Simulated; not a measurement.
We consider KCSN (Pbcm, No. 57), described by PBE0 (plane waves, PAW).

Numerical settings: plane-wave cutoff 460 eV, 4×4×4 k mesh, Fermi–Dirac smearing 0.01 eV, scalar-relativistic PAW data made under PBE.

Cell (relaxed at this level):

```xyz
16
Lattice="6.7865 0.0000 0.0000 0.0000 6.6781 0.0000 0.0000 0.0000 7.7028" Properties=species:S:1:pos:R:3 pbc="T T T"
K      1.3752     1.6695     3.8514
K      5.4113     5.0086     3.8514
K      5.4113     5.0086     0.0000
K      1.3752     1.6695     0.0000
C      5.2223     1.9275     1.9257
C      1.5643     4.7506     5.7771
C      5.2223     1.4116     5.7771
C      1.5643     5.2666     1.9257
S      4.1065     0.7342     1.9257
S      2.6801     5.9439     5.7771
S      4.1065     2.6048     5.7771
S      2.6801     4.0733     1.9257
N      6.0252     2.7826     1.9257
N      0.7614     3.8955     5.7771
N      6.0252     0.5564     5.7771
N      0.7614     6.1217     1.9257
```

What does this level give for the band gap and smallest direct gap on the k points sampled?


- band gap: 6.07 eV (indirect)
- smallest direct gap on the k points sampled: 6.15 eV

The result took very roughly 2.8 core-hours.

The program is a quantum-chemistry and plane-wave code.
